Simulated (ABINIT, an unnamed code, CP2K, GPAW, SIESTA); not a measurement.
**Code comparison for GaN (F-43m, 2 atoms in the cell)**

Band-structure calculation.

```
CELL_PARAMETERS angstrom
      0.00000     2.26000     2.26000
      2.26000     0.00000     2.26000
      2.26000     2.26000     0.00000
ATOMIC_POSITIONS crystal
  Ga 0.00000 0.00000 0.00000
  N  0.25000 0.25000 0.25000
```

Shared settings, as the unnamed code writes them: kpoints.mp_grid.grid = 13 13 13; scf.occupations.method = fermi_dirac; scf.occupations.width = 0.01 eV. Potentials and cutoffs stand in the table.

```tsv
code	model	gap along the path (eV)	smallest direct gap (eV)	cutoff
SIESTA	GGA PBE, numerical atomic orbitals DZP, PseudoDojo PBE standard norm-conserving potentials (rewritten from UPF to PSML)	1.75	1.75	grid 350 Ry
unnamed code	PBE, default PAW files	1.66	1.66	default
GPAW	PBE, GPAW PAW datasets PBE (gpaw-data 1.0.1)	1.78	1.78	950 eV
ABINIT	PBE, PAW (JTH v2.0 PBE PAW)	1.66	1.66	707 eV
CP2K	PBE, GPW, DZVP-MOLOPT-SR-GTH basis, GTH-PBE potentials (GTH_POTENTIALS)	1.65	1.65	grid 600 Ry
```

The spread over the programs that give each value: gap along the path within 0.13 eV; smallest direct gap within 0.13 eV. The highest value, GPAW's, comes from a dataset that keeps the Ga 3d electrons in the frozen core (8 valence electrons in the cell, against 18 in SIESTA and CP2K). This leaves out the repulsion between Ga 3d and N 2p states, which pushes the valence band edge up and narrows the gap.

SIESTA and CP2K use small atom-centred bases, whose incompleteness enters pressures, forces and empty levels differently from a plane-wave cutoff.

The starting cell has typed, rounded lattice constants, without a prior relaxation at this level.

Left out of this page: Quantum ESPRESSO (not drawn, or without a comparable value); FLEUR (with a known weakness of the program).

Keys are those of the unnamed code.
